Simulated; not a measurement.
For tetragonal perovskite PbTiO3, PBE (PAW) gives:

| Item | Result |
|---|---|
| band gap at the measured cell (atoms relaxed with PBEsol) | 1.74 eV |
| elastic constant C11 | 170 GPa |
| elastic constant C44 | 32.7 GPa |
| polycrystal shear modulus | 38.1 GPa |

Task: What does HSE06 (PAW) give for the same quantities?

Result: 
- band gap at the measured cell (atoms relaxed with PBEsol): 2.91 eV (increases by 1.17 eV)
- elastic constant C11: 196 GPa (rises by 15 %)
- elastic constant C44: 43.0 GPa (grows by 31 %)
- Voigt–Reuss–Hill shear modulus: 44.7 GPa (grows by 17 %)

For comparison: elastic constant C11 237 GPa (measured, room temperature, no zero-point or thermal correction; as tabulated in arXiv:0803.1729); elastic constant C44 69 GPa (measured, room temperature, no zero-point or thermal correction; as tabulated in arXiv:0803.1729).

Changes are worked out from the printed values.

Unless a cell is named, each level is at its own relaxed cell. Both levels stretch the tetragonal cell far too much: a = 3.84 Å and c = 4.78 Å with PBE, 3.81 and 4.69 Å with HSE06, against 3.904 and 4.152 Å measured. The elastic constants belong to these overstretched cells, so their differences from measurement include this error in the structure.

Levels without +SOC leave out spin–orbit coupling, which shifts energies and cells of such heavy elements.

Levels without +SOC have no spin–orbit coupling; where heavier elements are present it shifts gaps, mostly down, and can invert bands. Density-functional gaps are differences of (generalised) Kohn–Sham levels.

The program's density-functional and Hartree–Fock values are scalar-relativistic unless marked +SOC, with PAW data made under PBE.
